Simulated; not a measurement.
ZrSe2, alloy series

Base system: ZrSe$_{2}$ in the CdI2 type structure (space group P-3m1, No. 164; a = 3.7351 Å, c = 6.0315 Å; layered, stacked along the Cartesian z axis).

The other end (x = 1) is ZrO$_{2}$ in the CdI2 type structure (space group P-3m1, No. 164; a hypothetical phase, not in the database extracts checked; layered, stacked along the Cartesian z axis): 14.14 Å³/atom, gap 3.97 eV; this end may not be an ambient phase.

O replaces a fraction x of Se; each row is one arrangement (x, atoms in the cell, starting space group or random), fully relaxed.

Calculations: PBE-D3(BJ)/PAW, scalar-relativistic without spin-orbit coupling.

Notes on the quantities. gap character: in this cell's own zone, which can be folded; mixing energy: to 0.01 eV only: unlike meshes or grids; against an end that may be hypothetical.

| case | gap character | band gap | mixing energy | density | shortest interatomic distance |
|---|---|---|---|---|---|
| base | – | under 0.05 eV | – | 5.68 g/cm³ | 2.684 Å |
| x(O) = 0.25, 6 atoms, Cm | [?] | [?] | [?] | 5.32 g/cm³ | [?] |
| x(O) = 0.25, 6 atoms, P3m1 | – | zero | +0.06 eV/atom | 5.86 g/cm³ | 2.161 Å |
| x(O) = 0.5, 3 atoms, P3m1 | indirect, Γ → K | 0.54 eV | +0.05 eV/atom | 5.80 g/cm³ | 2.124 Å |
| x(O) = 0.5, 6 atoms, C2/m | indirect, Y₂ → k = (0.100, -0.300, 0.167) in the run's primitive reciprocal basis | 1.14 eV | -0.05 eV/atom | 5.78 g/cm³ | 2.067 Å |

Some entries are withheld; estimate them.


- x(O) = 0.25, 6 atoms, Cm, gap character: indirect, Γ → A
- x(O) = 0.25, 6 atoms, Cm, band gap: 0.23 eV
- x(O) = 0.25, 6 atoms, Cm, mixing energy: +0.05 eV/atom
- x(O) = 0.25, 6 atoms, Cm, shortest interatomic distance: 2.098 Å

Each cell is one ordered arrangement of few atoms, which overstates ordering effects compared with a random alloy. No symmetry-breaking start was tried, so stability is untested. The final runs are not spin-polarised. ZrO2 changed shape markedly on relaxing but kept its space group. The x(O) = 0.5 C2/m cell rearranged: its Se has at least four close Zr neighbours instead of the parent's three, so its gap and mixing energy belong to a different structure type, not to plain substitution in the layered parent. A zero or small gap at this level can be the functional's error rather than a property of the material. k-point labels follow each cell's own Brillouin zone.
